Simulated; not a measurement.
## A computed series for MgO: response to strain

Consider MgO in the rock salt structure (space group Fm-3m, No. 225; a = 4.254 Å). Axes: x, y, z lie along the cube axes.

Strains are applied to the cell and any free atomic positions relax; under biaxial strain the out-of-plane vector relaxes too.

Levels (PAW, earlier PAW set): PBE (420 eV, without spin-orbit coupling); r2SCAN (500 eV, scalar-relativistic without spin-orbit coupling); HSE06 (420 eV, spin-orbit coupling left out); PBE+SOC (420 eV, with spin-orbit coupling); HSE06+SOC (420 eV, with spin-orbit coupling).

Band gaps by level, all at the geometries relaxed with PBE:

```csv
case,PBE,r2SCAN,HSE06,PBE+SOC,HSE06+SOC
base,4.46 eV,5.35 eV,6.17 eV,4.45 eV,6.16 eV
"biaxial strain −1.33 %, plane normal [001], relaxed out of plane",4.59 eV,5.48 eV,6.31 eV,4.59 eV,6.30 eV
"biaxial strain +1.16 %, plane normal [110], relaxed out of plane",4.23 eV,5.11 eV,5.93 eV,4.23 eV,5.92 eV
isotropic strain −3.52 %,5.54 eV,6.47 eV,7.35 eV,5.52 eV,7.34 eV
tensor shear ε_xz = +1.38 %,4.35 eV,5.23 eV,6.06 eV,4.35 eV,6.06 eV
"strain tensor (xx, yy, zz, yz, xz, xy) = (+1.92, −0.53, −0.61, −0.69, +0.42, +1.27) %",4.26 eV,5.14 eV,5.96 eV,4.25 eV,5.95 eV
```

A biaxial case was relaxed in a doubled cell and then solved in the primitive one. Single points use the geometry relaxed with PBE. Differences between runs with and without spin-orbit coupling are approximate. Stability against distortions was not tested.
